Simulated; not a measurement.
Computed paths: interstitial H in silicon, charge state +1

Consider interstitial H in silicon, charge state +1. Computed with PBE, PAW (plane waves to 420 eV).

216-site cell at the relaxed PBE lattice, the Γ point alone, smearing 0.01 eV, spin-restricted, no finite-size correction. Energies are static. The charge state is imposed; whether it is stable for some Fermi level was not computed. Sites that were not tried may lie lower. At one site or more, about 0.5 hole(s) lie at energies of the host's valence band, so they may not be on the defect. On the k-point mesh the defect's levels are only partly filled at one site or more.

Barriers: single points on a 2×2×2 k-point mesh shifted by half a step at the bands' geometries.

| Route | Start site over the lowest site run (eV) | Hop (Å) | Forward barrier (eV) | Backward barrier (eV) | Neighbours at the start | Neighbours at the saddle | Saddle order | Forward, on the band's own sampling (eV) |
|---|---|---|---|---|---|---|---|---|
| a concerted move, in which H travels most | 0.00 | 1.93 | 0.44 | 0.44 | 2 Si at 1.60 Å | Si at 1.58, 2 Si at 2.00 Å | not checked, on a symmetry element | 0.44 |

Paths come from climbing-image nudged elastic band runs.  A band can be held on a symmetry element, so unchecked saddle points there may be too high. A further band (a concerted move, in which H travels most (a rearrangement that moves the defect's centre by under 1 Å), 0.53 Å) gave 0.12 eV forward on its own sampling, 0.71 eV above the lowest site run, but at one of its points the charge lies in the host's bands or the defect's levels are part-filled, so it is not taken as a result.

The whole set of runs took very roughly 9 core-hours.
